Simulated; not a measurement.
```xyz
2
Lattice="3.2321 0.0000 0.0000 0.0000 3.2321 0.0000 1.6161 -1.6161 2.2698" Properties=species:S:1:pos:R:3 pbc="T T T"
Hf     0.0000     0.0000     0.0000
N      1.6161     1.6161     0.0000
```

No spin polarisation.

Level of theory: PBE (PAW; 420 eV plane waves; spin-orbit coupling left out). Settings: 22×22×22 k-points, 0.1 eV Fermi–Dirac smearing.

Predict the pressure, space group and band gap.


* **Pressure (mean of the normal stresses, compression positive)**: -2.1 GPa
* **Space group**: I4/mmm (No. 139)
* **Band gap**: zero

The cells carry an imposed strain or load. No phonon test of stability was made. The final runs are not spin-polarised. The cell was made from HfN in the rock salt structure (space group Fm-3m, No. 225) by this change: biaxial strain +0.50 %, plane normal [001], relaxed out of plane.
